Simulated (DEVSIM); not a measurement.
Device: TiN/AlN/n-Ge capacitor, at 300 K.

| layer (left to right) | material | thickness (nm) | Nd (cm⁻³) |
|---|---|---|---|
| 1 | AlN | 24.0 | - |
| 2 | Ge | 4300 | 1.9e16 |

Metal gate on the left, work function 4.7 eV. Fixed charge at the semiconductor interface 0 cm⁻² (in units of +e); interface traps 1e11 cm⁻² eV⁻¹, uniform in energy, neutral level at 0.3 of the gap above the valence band.

The device is made up for the run: typed textbook-type constants, with dimensions and the other settings drawn at random. Values at 300 K.

```tsv
parameter	AlN	Ge
gap (eV)	6.1	0.664
affinity (eV)	1.9	4
permittivity	8.5	16
Nc (cm⁻³)	-	1.04e19
Nv (cm⁻³)	-	6e18
```

DEVSIM, 1D Poisson equation in equilibrium, Boltzmann statistics, complete ionisation; no quantum confinement or tunnelling. Metal contacts follow the ideal Schottky-Mott rule: no Fermi-level pinning, no interface dipoles.

**Question.** Give the band bending (positive: bands bend down) and minority sheet density.

**Answer.** 
| Vg (V) | ψs (V) | minority carriers (cm⁻²) |
|---|---|---|
| -0.8 | -0.498 | 1.2e12 |
| -0.65 | -0.488 | 9.8e11 |
| -0.5 | -0.475 | 7.1e11 |
| -0.35 | -0.459 | 4.5e11 |
| -0.2 | -0.433 | 2.2e11 |
| -0.05 | -0.384 | 4.3e10 |
| 0.1 | -0.286 | 1.2e9 |
| 0.25 | -0.178 | < 1e8 |
| 0.4 | -0.079 | < 1e8 |
| 0.55 | -0.001 | < 1e8 |
| 0.7 | 0.050 | < 1e8 |
| 0.85 | 0.082 | < 1e8 |
| 1 | 0.104 | < 1e8 |
| 1.15 | 0.120 | < 1e8 |
| 1.3 | 0.133 | < 1e8 |
